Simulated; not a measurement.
## A computed series for MgSe: response to strain

Consider MgSe in the rock salt structure (space group Fm-3m, No. 225; a = 5.472 Å).

Strains are applied to the cell and any free atomic positions relax.

Calculations: r2SCAN (PAW; 500 eV plane waves; without spin-orbit coupling).

Notes on the quantities. energy relative to the base: free energy F.

```tsv
isotropic strain (%)	energy relative to the base (meV/atom)
-1.91	14.7
-1.46	8.5
0	0.0
1.44	?
5.13	86.0
```

**Question.** Fit ΔE = Aε² + Bε³ (ε in %) to the rows shown and predict the withheld row.

**Answer.** Least squares on the printed values gives A = 3.82 and B = -0.11 meV/atom (largest residual 0.0 meV/atom); this predicts 7.6 meV/atom, and the run gives 7.6 meV/atom, in agreement.

No phonon test of stability was made.
